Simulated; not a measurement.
A 65-atom cell of Ca interstitial in silicon, charge +2, off equilibrium (a step of a relaxation). These are PBE, PAW (plane waves to 420 eV) values and carry that method's errors. 2×2×2 shifted k-points, no spin polarisation. The relaxation began from host sites, with small random moves. Other starts of this defect can end lower.

```
65
Lattice="10.940 0.000 0.000 0.000 10.940 0.000 0.000 0.000 10.940" Properties=species:S:1:pos:R:3 pbc="T T T"
Si    -0.002    -0.001    -0.002
Si    -0.009     2.724     2.724
Si     1.361     1.363     1.363
Si     1.306     4.109     4.097
Si     2.721    -0.013     2.717
Si     2.718     2.721    -0.014
Si     4.079     1.312     4.095
Si     4.114     4.097     1.294
Si    -0.018    -0.020     5.465
Si    -0.026     2.738     8.225
Si     1.295     1.300     6.905
Si     1.363     4.101     9.569
Si     2.741    -0.016     8.216
Si     2.627     2.652     5.551
Si     4.100     1.363     9.566
Si     4.116     4.103     6.887
Si    -0.016     5.462    -0.022
Si    -0.025     8.223     2.739
Si     1.293     6.916     1.286
Si     1.358     9.570     4.102
Si     2.650     5.591     2.628
Si     2.742     8.230    -0.029
Si     4.100     6.908     4.082
Si     4.102     9.574     1.355
Si    -0.013     5.489     5.482
Si     0.001     8.207     8.205
Si     1.366     6.843     6.840
Si     1.353     9.579     9.569
Si     2.720     5.486     8.216
Si     2.722     8.220     5.487
Si     4.102     6.844     9.570
Si     4.105     9.575     6.842
Si     5.469    -0.019    -0.028
Si     5.540     2.633     2.649
Si     6.903     1.299     1.298
Si     6.896     4.075     4.092
Si     8.222    -0.017     2.739
Si     8.222     2.741    -0.022
Si     9.572     1.361     4.104
Si     9.575     4.102     1.359
Si     5.483    -0.007     5.482
Si     5.483     2.720     8.216
Si     6.843     1.358     6.844
Si     6.850     4.103     9.568
Si     8.204    -0.007     8.205
Si     8.223     2.717     5.489
Si     9.568     1.350     9.569
Si     9.573     4.108     6.841
Si     5.492     5.483    -0.017
Si     5.490     8.222     2.715
Si     6.846     6.842     1.361
Si     6.842     9.577     4.102
Si     8.221     5.482     2.713
Si     8.210     8.208    -0.006
Si     9.566     6.843     4.102
Si     9.573     9.574     1.350
Si     5.564     5.531     5.535
Si     5.466     8.217     8.220
Si     6.897     6.896     6.893
Si     6.852     9.569     9.566
Si     8.225     5.468     8.217
Si     8.221     8.226     5.463
Si     9.575     6.853     9.569
Si     9.570     9.570     6.849
Ca     4.112     4.120     4.093
```

Task: Which atoms (counted from 1) feel the largest forces, and how much energy is released by the end of this relaxation?

Result: 
```csv
atom,Fx,Fy,Fz,size (eV/Å)
Si57,0.67,0.89,0.71,1.33
Si34,0.60,-0.55,-0.62,1.02
Si14,-0.30,-0.39,0.46,0.67
Si21,-0.43,0.14,-0.41,0.61
Si36,0.51,0.10,-0.07,0.52
```
Relaxation lowers the energy by 0.18 eV.
